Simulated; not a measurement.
Take BP in the zinc blende structure (space group F-43m, No. 216; a = 4.520 Å) as the base. Axes: x, y, z lie along the cube axes.

Structures relaxed with PBEsol (PAW; 420 eV plane waves; no SOC).

Base:

Simulated powder pattern, Mo Kα, λ = 0.71073 Å (kinematic, ideal powder, no thermal factors, no anomalous dispersion; the 10 strongest lines at most, above 2 %, up to 2θ = 40°):

```json
[
 {"2θ (°)": "15.65", "I/Imax (%)": "100", "hkl": "(111)"},
 {"2θ (°)": "18.09", "I/Imax (%)": "26", "hkl": "(200)"},
 {"2θ (°)": "25.70", "I/Imax (%)": "49", "hkl": "(220)"},
 {"2θ (°)": "30.23", "I/Imax (%)": "42", "hkl": "(311)"},
 {"2θ (°)": "31.61", "I/Imax (%)": "7.0", "hkl": "(222)"},
 {"2θ (°)": "36.66", "I/Imax (%)": "8.1", "hkl": "(400)"}
]
```

The change: the cell is stretched by 3.00 % along y with no lateral relaxation; the atoms relax in the strained cell.

Question: Where do the lines fall after the change?

Answer: 
Simulated powder pattern, Mo Kα, λ = 0.71073 Å (kinematic, ideal powder, no thermal factors, no anomalous dispersion; the 10 strongest lines at most, above 2 %, up to 2θ = 40°):

```csv
2θ (°),I/Imax (%),hkl
15.50,100,(111)
17.56,9.0,(020)
18.09,17,(200)
25.32,33,(220)
25.70,16,(202)
29.49,15,(131)
30.15,27,(311)
31.30,7.0,(222)
36.66,5.3,(400)
39.51,12,(331)
```

The indices refer to the base's conventional cell; one index is shown for lines that coincide. The space group is now I-4m2 (No. 119).

Whether these cells are dynamically stable was not tested.
